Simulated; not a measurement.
The reference is KTaO$_{3}$ in the cubic perovskite structure (space group Pm-3m, No. 221; a = 3.985 Å). Axes: x, y, z lie along the cube axes.

All numbers come from PBEsol, PAW, 420 eV (without spin-orbit coupling).

Now apply this change: the cell is scaled by 0.9880 in all directions, atoms relaxed at fixed cell.

**Question.** Predict the stress tensor and what it implies for the stiffness.

**Answer.** Stress of the strained cell less that of the base (GPa, compression positive):
```
   7.96    0.00    0.00
   0.00    7.96    0.00
   0.00    0.00    7.96
```

Then B = −ΔP/(ΔV/V₀) with ΔV/V₀ = -0.0356 gives secant stiffness values (nonlinear terms included at this strain): B ≈ 224 GPa.

As a check, the harmonic strain energy −½ V₀ Δσ:ε is 11 meV/atom; the computed energy rise is 11 meV/atom.

No phonon test of stability was made.
